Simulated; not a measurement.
PBE against r2SCAN: Te

The parent structure is Te (space group P3_121, No. 152; a = 4.521 Å, c = 5.954 Å; made of chains).

(Cell as relaxed with PBE.)

Levels (PAW): PBE (420 eV, no SOC); r2SCAN (500 eV, without spin-orbit coupling).

Each level relaxes its own structure.

```tsv
quantity	PBE	r2SCAN
volume per atom	35.13 Å³	36.44 Å³
lattice parameter a	4.521 Å	4.624 Å
lattice parameter c	5.954 Å	5.903 Å
band gap	0.23 eV	0.55 eV
gap character	indirect, L–H (80 % along) → H	indirect, k = (1/4, 3/8, -1/2) in the run's primitive reciprocal basis → H
electron mass	0.065 mₑ along c, 0.046 mₑ across	0.089 mₑ along c, 0.11 mₑ across
```

PBE's volume per atom lies 1.31 Å³ below r2SCAN's (3.6 %); PBE's lattice parameter a lies 0.103 Å below r2SCAN's (2.2 %); PBE's lattice parameter c lies 0.051 Å above r2SCAN's (0.9 %); PBE's band gap lies 0.315 eV below r2SCAN's; they agree on the gap character: both gaps are indirect, from a point near H on the L–H line (for r2SCAN, on a symmetry equivalent of it) to H. The small difference in where the valence band tops out is within the spacing of the sampled k-points. Neither level is exact; r2SCAN is the comparison here, not a measurement.

Spin-orbit coupling, missing from the scalar runs, can matter with Te. Masses are band curvatures over ±0.01 Å⁻¹ around the edge. Stability against distortions was not tested. No dispersion term is included, though the crystal is made of layers, chains or molecules, so its spacings can come out too wide. The zero or small gap of Te can change with the level of theory.
